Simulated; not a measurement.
Starting structure for F on the 1x1 (0001) surface of TiB2 (cut with top plane 2 B), one in a 1x1 cell, started off the symmetric sites, halfway (in the plane) between a top B atom and the centre of the B hexagon.

```yaml
crystal:
  lattice:
    - [3.03224, 0.00000, 0.00000]
    - [-1.51612, 2.62600, 0.00000]
    - [0.00000, 0.00000, 29.00000]
  atoms:
    - { symbol: B, position: [0.33333, 0.66667, 0.33556] }
    - { symbol: B, position: [0.66667, 0.33333, 0.33556] }
    - { symbol: Ti, position: [0.00000, 0.00000, 0.38754] }
    - { symbol: B, position: [0.33333, 0.66667, 0.44430] }
    - { symbol: B, position: [0.66667, 0.33333, 0.44430] }
    - { symbol: Ti, position: [0.00000, 0.00000, 0.50000] }
    - { symbol: B, position: [0.33333, 0.66667, 0.55570] }
    - { symbol: B, position: [0.66667, 0.33333, 0.55570] }
    - { symbol: Ti, position: [0.00000, 0.00000, 0.61246] }
    - { symbol: B, position: [0.33333, 0.66667, 0.66444] }
    - { symbol: B, position: [0.66667, 0.33333, 0.66444] }
    - { symbol: F, position: [0.16667, 0.83333, 0.70375] }
```

Method: PBE (plane waves to 420 eV, PAW).

Model: 12-atom slab, 9.5 Å thick at the start under the adsorbate (thin: gaps and levels are the slab's own), 10x10x1 mesh, Fermi-Dirac 0.1 eV, dipole correction, 5 atoms held, the rest relaxed; symmetry of the start imposed; no spin, no spin-orbit, no U, no dispersion correction. Held atoms (counted from 1): 1, 2, 3, 4, 5.

Q: Which atoms move most when this structure relaxes, how far, and what energy is gained?

A: the energy falls by 2.03 eV. At the end it is bonded to B. In PBE it is, or lies within 0.03 eV of, the lowest of the starts that converged. Moves over a fifth of the largest (Å, atoms counted from 1):

| atom | Δx | Δy | Δz |
|---|---|---|---|
| F12 | 0.76 | -0.44 | 0.43 |
| B11 | 0.00 | 0.00 | -0.27 |

Path of the relaxation:

| step | E − E_final (eV) | largest force component (eV/Å) |
|---|---|---|
| 1 | 2.026 | 5.999 |
| 2 | 1.014 | 2.377 |
| 3 | 0.520 | 1.683 |
| 4 | 0.257 | 1.187 |
| 5 | 0.034 | 0.337 |
| 6 | 0.003 | 0.268 |
| 7 | 0.000 | 0.035 |
| 8 | 0.000 | 0.003 |
